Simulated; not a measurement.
**Hypothetical Pm-3n C: response to strain**

The parent structure is C (space group Pm-3n, No. 223; a hypothetical phase, not in the database extracts checked).

```
CELL_PARAMETERS angstrom
      3.81776     0.00000     0.00000
      0.00000     3.81776     0.00000
      0.00000     0.00000     3.81776
ATOMIC_POSITIONS crystal
  C  0.25000 0.00000 0.50000
  C  0.75000 0.00000 0.50000
  C  0.00000 0.50000 0.25000
  C  0.00000 0.50000 0.75000
  C  0.50000 0.25000 0.00000
  C  0.50000 0.75000 0.00000
  C  0.00000 0.00000 0.00000
  C  0.50000 0.50000 0.50000
```

Cartesian axes are those of the cell as printed.

Strains are applied to the cell and any free atomic positions relax; under biaxial strain the out-of-plane vector relaxes too.

All numbers come from PBEsol/PAW, without spin-orbit coupling.

Notes on the quantities. energy relative to the base: free energy F; pressure: mean of the normal stresses, compression positive.

```csv
variant,energy relative to the base,space group,pressure,volume per atom
base,0 meV/atom,Pm-3n (No. 223),0.0 GPa,6.96 Å³
"biaxial strain +0.60 %, plane normal [111], relaxed out of plane",-0.797 eV/atom,R-3c (No. 167),104.7 GPa,4.79 Å³
"biaxial strain +2.28 %, plane normal [111], relaxed out of plane",-0.942 eV/atom,R-3c (No. 167),89.6 GPa,4.88 Å³
"biaxial strain +3.52 %, plane normal [111], relaxed out of plane",-1.035 eV/atom,R-3c (No. 167),78.4 GPa,4.94 Å³
isotropic strain −0.36 %,+0.4 meV/atom,Pm-3n (No. 223),1.9 GPa,6.88 Å³
isotropic strain −0.32 %,+0.3 meV/atom,Pm-3n (No. 223),1.7 GPa,6.89 Å³
isotropic strain +0.57 %,+1.1 meV/atom,Pm-3n (No. 223),-2.9 GPa,7.08 Å³
uniaxial strain ε_zz = +5.63 %,-0.269 eV/atom,P4_2/mmc (No. 131),9.0 GPa,7.35 Å³
tensor shear ε_yz = −1.13 %,-1.740 eV/atom,Cccm (No. 66),25.4 GPa,6.95 Å³
```

Without a gap, meshes like the base's 12×12×12 leave anisotropic stresses uncertain by several tenths of a GPa, and small strain energies with them. Whether these cells are dynamically stable was not tested. Under biaxial strain +0.60 %, plane normal [111], relaxed out of plane, biaxial strain +2.28 %, plane normal [111], relaxed out of plane and biaxial strain +3.52 %, plane normal [111], relaxed out of plane and more the cell ends below the base's energy or with stress of the wrong sign: the atoms slid into a distortion or the cell is elastically unstable, so the base is not a stable minimum at this level.
